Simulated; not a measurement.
Cu on the 1x1 (001) (indexed on the two-atom tetragonal cell) surface of TiAl (cut with top plane Ti), one in a 2x2 cell, energies for each (31.9 Å²). Energies are against an atom of fcc Cu, without zero-point or thermal terms; each row is named by its start.

Method: PBE (plane waves to 420 eV, PAW).

Slab: 21 atoms, 7.9 Å thick at the start under the adsorbate (thin: gaps and levels are the slab's own); k 5x5x1, smearing 0.1 eV, dipole-corrected; 8 atoms held, the rest relaxed; each run with such symmetry as its start has; no spin, no spin-orbit, no U, no dispersion correction.

A negative adsorption energy means that the adsorbate is more stable on the surface than in its reference. Heights count from the host atoms within 0.3 Å of the top one.

```csv
starting site,E_ads (eV),height (Å),nearest host atom (Å),bonded to,Δ work function (eV),lateral drift (Å)
top Ti,?,2.14,Ti 2.32,1 Ti,-0.40,0.0
hollow Ti-Ti-Ti-Ti over Al at depth 1.9 Å,-0.32,1.73,Ti 2.64,4 Ti,-0.13,0.0
bridge Ti-Ti (span 2.8 Å),?,?,Ti 2.48,2 Ti,-0.33,0.0
```

Complete the blanks.


- top Ti, E_ads (eV): 0.58
- bridge Ti-Ti (span 2.8 Å), E_ads (eV): 0.16
- bridge Ti-Ti (span 2.8 Å), height (Å): 1.98
